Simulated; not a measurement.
(Si,Ge,C): CGe4Si3

A 16-atom cell of (Si,Ge,C) started in the diamond structure, site fractions Si 0.375, Ge 0.500, C 0.125, short-range order 0.00 among the nearest mixed sites (0 is random, a negative value favours unlike neighbours), space group P1 at the end.

The mixing enthalpy is taken against the end members in the diamond type, relaxed in the same cell and mesh.

The numbers are results of PBE (plane waves to 420 eV, PAW), not measurements. Scalar-relativistic, without spin–orbit coupling; PBE gaps are too small against experiment. Its k-point mesh 4×4×4, Fermi–Dirac width 0.01 eV.

volume per atom: 19.27 Å³
Ge–Si bonds: 2.425 Å on average, from 2.317 to 2.529 (11)
Ge–Ge bonds: 2.423 Å on average, from 2.349 to 2.527 (8)
C–Ge bonds: 2.132 Å on average, from 2.100 to 2.156 (5)
Si–Si bonds: 2.360 Å on average, from 2.282 to 2.474 (5)
mixing enthalpy per site of the mixed sublattice: 256 meV
departure of the mean lattice parameter from Vegard's line: -0.3 %
PBE gap over the mesh and listed points off it: closed or nearly so

```yaml
crystal:
  lattice:
    - [-0.00210, 5.38004, 5.37223]
    - [5.36344, 0.00477, 5.36535]
    - [5.35101, 5.36071, 0.01721]
  atoms:
    - { symbol: Ge, position: [0.01062, 0.00889, 0.01236] }
    - { symbol: Si, position: [0.01161, 0.01989, 0.45617] }
    - { symbol: Ge, position: [0.01568, 0.46175, 0.01682] }
    - { symbol: C, position: [0.00844, 0.49233, 0.49455] }
    - { symbol: Ge, position: [0.46343, 0.01690, 0.01028] }
    - { symbol: Si, position: [0.49597, 0.00648, 0.49922] }
    - { symbol: Ge, position: [0.49338, 0.49721, 0.00536] }
    - { symbol: Ge, position: [0.50106, 0.49484, 0.50229] }
    - { symbol: C, position: [0.11891, 0.12267, 0.13423] }
    - { symbol: Si, position: [0.11433, 0.16714, 0.60421] }
    - { symbol: Si, position: [0.11102, 0.60683, 0.17313] }
    - { symbol: Ge, position: [0.11155, 0.61780, 0.60968] }
    - { symbol: Si, position: [0.62394, 0.12278, 0.12967] }
    - { symbol: Si, position: [0.63136, 0.12072, 0.61965] }
    - { symbol: Ge, position: [0.62763, 0.62716, 0.12184] }
    - { symbol: Ge, position: [0.66107, 0.61661, 0.61053] }
```
